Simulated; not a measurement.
**Competing hops of Ti vacancy in TiAl (P4/mmm), neutral cell**

Defect: Ti vacancy in TiAl (P4/mmm), neutral cell. These are PBE, PAW (plane waves to 420 eV) values and carry that method's errors.

36-site cell at the relaxed PBE lattice, a 2×2×2 k-point mesh shifted by half a step, smearing 0.10 eV, spin-restricted, no finite-size correction. Energies are static. Forms of the defect that were not tried may lie lower.

Barriers: single points on a 4×4×4 k-point mesh shifted by half a step at the bands' geometries (they differ from the bands' own by up to 0.13 eV, and are uncertain by about as much).

| Route | Start site over the lowest site run (eV) | Hop (Å) | Forward barrier (eV) | Backward barrier (eV) | Neighbours at the start | Neighbours at the saddle | Saddle order | Forward, on the band's own sampling (eV) |
|---|---|---|---|---|---|---|---|---|
| a nearby Ti atom hops onto the vacant site | 0.00 | 2.73 | 1.20 | 1.20 | 4 Al at 2.83, 4 Al at 2.86; 2 Ti at 2.82, Ti at 2.91 Å | 4 Al at 2.63; 4 Ti at 3.10 Å | first order | 1.32 |
| Al moves across to the other sublattice, leaving an antisite beside a new vacancy | 0.00 | 2.78 | 1.47 | 0.64 | 2 Al at 2.82, 2 Al at 2.83; 2 Ti at 2.83, Ti at 2.84, 3 Ti at 2.85, Ti at 2.87 Å | 2 Al at 2.54, Al at 2.90; 2 Ti at 2.66, Ti at 3.09 Å | first order | 1.48 |

Paths come from climbing-image nudged elastic band runs. Of the routes that converged and passed our checks, the lowest saddle point lies 1.20 eV above the lowest of the sites run (a nearby Ti atom hops onto the vacant site); other sites, such as split forms, and other routes may lie lower.
